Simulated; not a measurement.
**Hf: response to strain**

Base system: Hf in the hcp (Mg type) structure (space group P6_3/mmc, No. 194; relaxed with 0.1 eV smearing).

```
CELL_PARAMETERS angstrom
      3.20391     0.00000     0.00000
     -1.60196     2.77467     0.00000
      0.00000     0.00000     5.07245
ATOMIC_POSITIONS crystal
  Hf 0.33333 0.66667 0.75000
  Hf 0.66667 0.33333 0.25000
```

Cartesian axes are those of the cell as printed.

Strains are applied to the cell and any free atomic positions relax.

All numbers come from PBE/PAW, spin-orbit coupling left out, earlier PAW set.

| case | volume per atom | space group |
|---|---|---|
| base | 22.55 Å³ | P6_3/mmc (No. 194) |
| isotropic strain −1.32 % | 21.67 Å³ | P6_3/mmc (No. 194) |
| isotropic strain +3.51 % | 25.00 Å³ | P6_3/mmc (No. 194) |
| uniaxial strain ε_xx = +0.91 % | 22.75 Å³ | Cmcm (No. 63) |

Stability against distortions was not tested. All final runs are without spin polarisation.
